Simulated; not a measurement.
## Response to strain in ZnS

Take ZnS in the zinc blende structure (space group F-43m, No. 216; a = 5.4434 Å) as the base. Axes: x, y, z lie along the cube axes.

Strains are applied to the cell and any free atomic positions relax; under biaxial strain the out-of-plane vector relaxes too.

All numbers come from plane-wave PAW DFT at the PBE level (unnamed code 420 eV), without spin-orbit coupling.

```csv
"biaxial strain, plane normal [001], relaxed out of plane (%)",out-of-plane strain (%)
0,0.00
0.5,-0.57
1,-1.15
1.5,-1.74
2,?
2.5,-2.92
3,-3.52
```

Fit ε⊥ = −νε + γε² (strains in %) to the rows shown and predict the withheld row.

Least squares on the printed values gives ν = 1.14 (the biaxial Poisson response) and γ = -0.011 (largest residual 0.00 %); this predicts -2.33 %, and the run gives -2.34 %, in agreement.

No phonon test of stability was made.
